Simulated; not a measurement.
For PbI₂ (R-3m, No. 166, 6 atoms in the primitive cell, a and c for the hexagonal cell of 18; start COD 9009143), PBEsol (PAW) gives:

```
Property                    Value
-------------------  ------------
lattice constant a        4.540 Å
lattice parameter c      42.601 Å
bulk modulus             8.27 GPa
cohesive energy      2.78 eV/atom
band gap                  2.17 eV
```

What does r²SCAN (PAW) give for the same quantities?


- lattice constant a: 4.628 Å (increases by 1.9 %)
- lattice parameter c: 43.933 Å (grows by 3.1 %)
- bulk modulus: 7.83 GPa (shrinks by 5.3 %)
- cohesive energy: 2.55 eV/atom (falls by 0.23 eV/atom)
- band gap: 2.77 eV (goes up by 0.60 eV)

Changes are worked out from the printed values. Neither level has a dispersion correction added, which matters for c and the bulk modulus of this layered crystal.

Unless a cell is named, each level is at its own relaxed cell (PBEsol 42.25, r²SCAN 45.26 Å³/atom).

Levels without +SOC leave out spin–orbit coupling, which shifts energies and cells of such heavy elements.

Spin–orbit coupling is included only where a level's name says +SOC; with heavier elements it mostly lowers gaps and can invert bands. Density-functional gaps are differences of (generalised) Kohn–Sham levels.

Caveats: the bulk modulus is −V dP/dV from two relaxed cells at ±2 % in volume (PBEsol, r²SCAN); the relaxation could not lower the start's symmetry, so the cell can be a saddle point above a distorted one (PBEsol, r²SCAN). The program's density-functional and Hartree–Fock values are scalar-relativistic unless marked +SOC, with PAW data made under PBE.
